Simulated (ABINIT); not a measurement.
Worked example: self-consistent single point of ZnS (R3m, 2 atoms in the cell) in ABINIT.

Level of theory: PBE, PAW (JTH v2.0 PBE PAW) (plane waves; ABINIT).

```yaml
crystal:
  lattice:
    - [0.00000, 2.71853, 2.71853]
    - [2.71853, 0.00000, 2.71853]
    - [2.71853, 2.71853, 0.00000]
  atoms:
    - { symbol: Zn, position: [0.00531, 0.00531, 0.00531] }
    - { symbol: S, position: [0.25000, 0.25000, 0.25000] }
```

Reference input (self-consistent single point, DFT, PBE, plane waves, PAW (JTH v2.0 PBE PAW)): pseudos = [Zn.GGA_PBE-JTH.xml, S.GGA_PBE-JTH.xml]; ecut = 30 Ha; pawecutdg = 60 Ha; pawxcdev = 0; occopt = 3; tsmear = 0.00073499 Ha; ngkpt = 4 4 4; nshiftk = 1; shiftk = 0 0 0; potentials = JTH v2.0 PBE PAW; nband = 14; kptopt = 1. This run's input differs from it in these lines:

```diff
@@ -26,3 +26,3 @@
 nstep 50
-tolvrs 1.0e-12
+toldfe 3.7e-06
 prtwf 0
```

Output, abridged:

```
--- !BeginCycle
solver: {iscf: 17, nstep: 50, nline: 4, wfoptalg: 10, }
tolerances: {toldfe: 3.70E-06, }
...

     iter   Etot(hartree)      deltaE(h)  residm     nres2
 ETOT  1  -74.151633682999    -7.415E+01 9.540E+00 7.389E+00
 ETOT  2  -74.711160907596    -5.595E-01 2.090E-01 7.564E+00
 ETOT  3  -74.695950083184     1.521E-02 1.031E-01 2.255E+00
 ETOT  4  -74.694397635689     1.552E-03 3.158E-02 5.517E-01
 ETOT  5  -74.693778164525     6.195E-04 1.831E-02 1.815E-01
   [... 2 lines left out ...]
 ETOT  8  -74.693743622870    -1.420E-05 4.683E-04 6.444E-04
 ETOT  9  -74.693747986740    -4.364E-06 9.475E-04 4.807E-04
 ETOT 10  -74.693749264008    -1.277E-06 1.970E-03 1.351E-04
 ETOT 11  -74.693750143005    -8.790E-07 1.369E-04 1.063E-05
 At SCF step   11, etot is converged :
  for the second time, diff in etot=  8.790E-07 < toldfe=  3.700E-06

 Cartesian components of stress tensor (hartree/bohr^3)
  sigma(1 1)= -6.95061052E-06  sigma(3 2)= -2.17621027E-05
  sigma(2 2)= -6.95061052E-06  sigma(3 1)= -2.17621027E-05
  sigma(3 3)= -6.95061052E-06  sigma(2 1)= -2.17621027E-05

 ----iterations are completed or convergence reached----

 reduced coordinates (array xred) for    2 atoms
       0.005308999979      0.005308999979      0.005308999979
       0.249999998902      0.249999998902      0.249999998902
 cartesian forces (eV/Angstrom) at end:
    1     -0.17561939412187    -0.17561939412187    -0.17561939412187
    2      0.17561939412187     0.17561939412187     0.17561939412187
 frms,max,avg= 1.7561939E-01 1.7561939E-01   3.680E-04  3.680E-04  3.680E-04 e/A
   [... lines left out ...]
 Fermi (or HOMO) energy (hartree) =   0.23481   Average Vxc (hartree)=  -0.34043
 Fermi (or HOMO) energy (eV) =   6.38956   Average Vxc (eV)=  -9.26367
   [... lines left out ...]
'-kT*entropy'       :  5.64479497511144E-16
total_energy        : -7.46926159256616E+01
total_energy_eV     : -2.03248944346073E+03
...

-Cartesian components of stress tensor (GPa)         [Pressure=  2.0449E-01 GPa]
- sigma(1 1)= -2.04493987E-01  sigma(3 2)= -6.40263059E-01
- sigma(2 2)= -2.04493987E-01  sigma(3 1)= -6.40263059E-01
- sigma(3 3)= -2.04493987E-01  sigma(2 1)= -6.40263059E-01

 Calculation completed.
```

The run converged in 11 iterations. Against the reference run the free energy is nearly the same (within 1 meV/atom), the pressure goes from 0.51 to 0.20 GPa, the largest force stays at 0.304 eV/Å and the gap on the mesh stays at 1.985 eV.

The starting cell has typed, rounded lattice constants, without a prior relaxation at this level. Its lattice was rescaled by up to half a per cent. One atom was moved a little off its site on purpose.
